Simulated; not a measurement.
SrHfN₂ (R-3m, No. 166, 4 atoms in the cell; start mp-9383) was calculated with HSE06 form with 50 % exact exchange (PAW).

Input:

Input:
```yaml
crystal:
  lattice:
    - [1.6598219284, 0.9582984722, 5.8608777177]
    - [-1.6598219284, 0.9582984722, 5.8608777177]
    - [0.0, -1.9165974393, 5.8608776368]
  atoms:
    - { symbol: Sr, position: [0.0, 0.0, 0.0] }
    - { symbol: Hf, position: [0.5, 0.5, 0.5] }
    - { symbol: N, position: [0.2331302802, 0.2331302802, 0.2331302802] }
    - { symbol: N, position: [0.7668697198, 0.7668697198, 0.7668697198] }
basis:
  ecutwfc: 460
  ecutrho_ratio: 4
  xc_grid: 2
kpoints:
  mp_grid: { grid: [8, 8, 8] }
hamiltonian:
  xc: { preset: hse06, exx: 0.5 }
  dispersion: none
  pseudopotentials: { kind: paw }
scf:
  occupations: { method: fermi_dirac, width: 0.01 }
  convergence: { dr2_threshold: 0.0000000004 }
output:
  forces: true
  stress: true
  eigenvalues: true
```

Task: How many irreducible k-points, plane waves at Γ does the program set up, and what pressure does the run end with?

Result: 65 irreducible k-points, 1257 plane waves at Γ; P = 0.41 GPa, so the cell is compressed on average and its volume would grow at this level.

Output (set-up and result lines):

```
WARN output.stress: scf.exx.energy_threshold = 1e-6 eV is looser than the 4e-8 eV advised for a stress under a hybrid functional (1e-8 eV for each atom of the …
Crystal: 4 atoms, lattice volume = 55.934 Å³
Basis set: ecut = 460 eV, 1257 PW (Γ), FFT grids on a1−a3, a2−a3, a3, exchange–correlation on 48×48×90 points (8 copies of the dense FFT grid, shifted against one another)
Bands: 28, of which v1, the nominal top of the filled ones, is band 23 counted from 1 (22 counted from 0)
Symmetry: 12 space group operations
Space group: R-3m (ITA 166), of the structure as read, at distance tolerance 3.8e-5 Å
k-points: 65 of 512
SCF iter   1: F=—  HF=-20038.932591 eV  |F-HF|=—  |Δ(HF+E_count)|=         —  Δρ=2.66e-3  dr2=6.85e-3
SCF iter   2: F=—  HF=-20038.931986 eV  |F-HF|=—  |Δ(HF+E_count)|=   6.05e-4  Δρ=1.16e-3  dr2=1.23e-3
  ...
Crystal: 4 atoms, lattice volume = 55.934 Å³
Initial density: handed on by an earlier stage of this run
Functional: x = pbe(κ = 0.804, μ = 0.2195149727645171) + 0.5 (exact − pbe) at short range (hse, ω = 0.20786987370883472 Å⁻¹), c = pbe(β = 0.06672455060314922)
Crystal: 4 atoms, lattice volume = 55.934 Å³
Crystal: 4 atoms, lattice volume = 55.934 Å³
SCF 4 converged in 5 iterations: F = -20044.970387 eV  dr2 = 2.66e-10
Crystal: 4 atoms, lattice volume = 55.934 Å³
SCF iter   1: F=—  HF=-20044.970387 eV  |F-HF|=—  |Δ(HF+E_count)|=         —  Δρ=1.55e-6  dr2=8.08e-10
SCF iter   2: F=-20044.970387 eV  HF=-20044.970387 eV  |F-HF|=1.56e-10  |Δ(HF+E_count)|=  6.73e-10  Δρ=8.00e-7  dr2=2.24e-10
SCF 5 converged in 2 iterations: F = -20044.970387 eV  dr2 = 2.24e-10
Free energy (F): -20044.970387 eV
Internal energy: -20044.970387 eV  (E = F + TS)
E sigma→0 (E₀):  -20044.970387 eV
Fermi energy:    14.664620 eV
--- Forces (eV/Å), atoms counted from 1 ---
  atom   1  Sr    -0.00000000    -0.00000000    -0.00000000
  atom   2  Hf    -0.00000000     0.00000000     0.00000000
  atom   3  N      0.00000000     0.00000000    -0.08114731
  atom   4  N      0.00000000    -0.00000000     0.08114731
--- Stress (GPa, compression-positive) ---
        0.304704       0.000000       0.000000
        0.000000       0.304704      -0.000000
        0.000000      -0.000000       0.617528
  P = ⅓ Tr σ = 0.4090 GPa (4.090 kbar)
```

The PAW data were made under PBE.

Note: cell and atoms aren't relaxed at this level (largest force component 0.08 eV/Å, pressure 0.4 GPa).

A start named mp-… is a Materials Project structure, which need not be a measured phase.
